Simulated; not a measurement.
**Si (diamond structure), cut as [110] wire, round, 4.10 nm across, 4 periods a cell, H-ended**

Cell contents Si1000H184 (1184 atoms). The cell is periodic, with vacuum round the object.

All values below come from PBE, support functions at accuracy medium on the grid of 420 eV (PAW).

Basis: localised support functions (accuracy medium) on a full density matrix. k-points: zone centre alone; occupations: fixed; spin polarisation not allowed. Spin-orbit coupling is left out.

Geometry partly relaxed: the largest remaining force component is 0.450 eV/Å. The period along the axis is held at the bulk value.

```
Quantity                                                                                                                                      Value
-----------------------------------------------------------------------------------  --------------------------------------------------------------
electronic character                                                                                                                   not metallic
gap at the zone centre of the supercell (an upper bound where the edges lie off it)                                                         0.78 eV
depth of the highest filled level under the vacuum level                                                                                    4.73 eV
depth of the lowest empty level under the vacuum level                                                                                      3.95 eV
weight of the highest filled level on the ending and the atoms that carry it                                                                   0.02
weight of the lowest empty level on the ending and the atoms that carry it                                                                     0.03
change of bonding against the cut                                                                                                              none
number of neighbours within 2.836 Å (ending not counted)                             1 for 8 atoms, 2 for 8 atoms, 3 for 144 atoms, 4 for 840 atoms
mean Si-Si distance (least to greatest)                                                                                    2.366 Å (2.331 to 2.421)
cost of relaxation and final run                                                                                         very roughly 20 core-hours
```
